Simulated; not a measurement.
# K3Sb: response to strain

The reference is K₃Sb (space group P6_3/mmc, No. 194; a = 6.015 Å, c = 10.677 Å). Axes: x lies along a and z along c of the hexagonal cell.

Strains are applied to the cell and any free atomic positions relax.

The values are results of PBEsol (PAW; 420 eV plane waves; no spin-orbit coupling), not measurements.

Notes on the quantities. energy relative to the base: free energy F.

```tsv
case	energy relative to the base	gap character	electron mass	volume per atom
base	0 meV/atom	–	0.091 mₑ along c, 0.13 mₑ across (at Γ)	41.81 Å³
tensor shear ε_xz = +2.00 %	+1.0 meV/atom	indirect, k = (0.444, 0.222, -0.400) in the run's primitive reciprocal basis → Γ	0.090 mₑ along z, 0.13 mₑ across (at Γ)	41.80 Å³
tensor shear ε_xz = +1.60 %	+0.7 meV/atom	indirect, k = (0.444, 0.222, -0.400) in the run's primitive reciprocal basis → Γ	0.090 mₑ along z, 0.13 mₑ across (at Γ)	41.80 Å³
tensor shear ε_xz = +1.20 %	+0.4 meV/atom	indirect, Y → Γ	0.090 mₑ along z, 0.13 mₑ across (at Γ)	41.81 Å³
tensor shear ε_xz = +0.40 %	0.0 meV/atom	indirect, Y → Γ	0.091 mₑ along z, 0.13 mₑ across (at Γ)	41.81 Å³
tensor shear ε_xz = +0.80 %	+0.2 meV/atom	indirect, Y → Γ	0.090 mₑ along z, 0.13 mₑ across (at Γ)	41.81 Å³
```

With Sb present, leaving out spin-orbit coupling can change the band edges. Masses are band curvatures over ±0.01 Å⁻¹ around the edge. Stability against distortions was not tested. k-point labels follow each cell's own Brillouin zone.
